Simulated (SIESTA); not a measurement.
A self-consistent single point of a (110) slab of Li (cut from a parent of space group no. 229; 4 atoms in the cell) with SIESTA.

Method: SIESTA with GGA PBEsol, numerical atomic orbitals DZP, PseudoDojo PBEsol standard norm-conserving potentials (rewritten from UPF to PSML).

```yaml
crystal:
  lattice:
    - [3.03150, 0.00000, 0.00000]
    - [-4.04200, 2.85812, 0.00000]
    - [0.00000, 0.00000, 21.42560]
  atoms:
    - { symbol: Li, position: [0.00000, 0.00000, 0.32671] }
    - { symbol: Li, position: [0.00000, 0.50000, 0.44224] }
    - { symbol: Li, position: [0.00000, 0.00000, 0.55776] }
    - { symbol: Li, position: [0.00000, 0.50000, 0.67329] }
```

Reference input (self-consistent single point, DFT, GGA PBEsol, numerical atomic orbitals DZP, PseudoDojo PBEsol standard norm-conserving potentials (rewritten from UPF to PSML)): XC.functional = GGA; XC.authors = PBEsol; potentials = PseudoDojo PBEsol standard; PAO.BasisSize = DZP; PAO.EnergyShift = 0.005 Ry; MeshCutoff = 400 Ry; kgrid.MonkhorstPack = 17 17 1; OccupationFunction = MP; OccupationMPOrder = 0; ElectronicTemperature = 1160.45 K; PAO.Polarization.NonPerturbative = true; MaxSCFIterations = 150. This run's input differs from it in these lines:

```diff
@@ -28,3 +28,3 @@
 PAO.Polarization.NonPerturbative true
-MeshCutoff                   400 Ry
+MeshCutoff                   200 Ry
 %block kgrid.MonkhorstPack
```

The program printed (abridged):

```
        iscf     Eharris(eV)        E_KS(eV)     FreeEng(eV)     dDmax    Ef(eV) dHmax(eV)
   scf:    1     -757.694060     -773.555181     -773.562902  0.937151 -5.979536 13.888070
   scf:    2     -777.984800     -777.572505     -777.583385  0.062334 -5.137787  1.612192
   scf:    3     -777.688318     -777.634166     -777.644431  0.011434 -5.010019  1.227223
   scf:    4     -777.730137     -777.707311     -777.718523  0.023871 -4.656235  0.207741
   scf:    5     -777.697471     -777.705588     -777.716781  0.003600 -4.615310  0.444549
   [... 2 lines left out ...]
   scf:    8     -777.709188     -777.709186     -777.720638  0.000207 -4.605598  0.011356
   scf:    9     -777.709165     -777.709176     -777.720642  0.000357 -4.607824  0.004288
   scf:   10     -777.709161     -777.709168     -777.720643  0.000192 -4.609011  0.001250
   scf:   11     -777.709166     -777.709167     -777.720643  0.000029 -4.609234  0.000410
SCF Convergence by DM+H criterion
max |DM_out - DM_in|         :     0.0000290526
max |H_out - H_in|      (eV) :     0.0004101547
SCF cycle converged after 11 iterations

Using DM_out to compute the final energy and forces

siesta: E_KS(eV) =             -777.7092

siesta: E_KS - E_eggbox =      -777.7092

siesta: Atomic forces (eV/Ang):
     1   -0.000000   -0.000000    0.074198
     2    0.000000    0.000000   -0.048523
     3    0.000000   -0.000000    0.048582
     4    0.000000    0.000000   -0.074257
   Tot    0.000000    0.000000    0.000000
   Max    0.074257
   Res    0.036210    sqrt( Sum f_i^2 / 3N )
   Max    0.074257    constrained

Stress tensor Voigt[x,y,z,yz,xz,xy] (kbar):        1.25        2.22        3.63        0.00       -0.00        1.10
(Free)E + p*V (eV/cell)     -777.9948
   [... lines left out ...]
siesta: FreeEng =      -777.720643
siesta: Cell volume =        185.639647 Ang**3
siesta:          -2.36639501         -1.12645108  kBar
   [... lines left out ...]

mulliken: Qtot =       12.000

Mulliken Atomic Populations:
Atom #   charge [q] valence [e]  Species
     1    -0.065495    3.065495  Li
     2     0.065488    2.934512  Li
     3     0.065492    2.934508  Li
     4    -0.065485    3.065485  Li
 Total    -0.000000

siesta: Electric dipole (a.u.)  =   -0.000000   -0.000000    0.000083
siesta: Electric dipole (Debye) =   -0.000000   -0.000000    0.000211
```

The run converged in 11 iterations. Against the reference run the free energy goes down by 1.6 meV/atom and the largest force stays at 0.074 eV/Å.

The starting cell has typed, rounded lattice constants, without a prior relaxation at this level. The slab is cut from that crystal, and its faces are unrelaxed. Its lattice was rescaled by up to half a per cent. Values carry the incompleteness of an atom-centred basis.

Cost on one core of a shared machine: roughly 50 s.
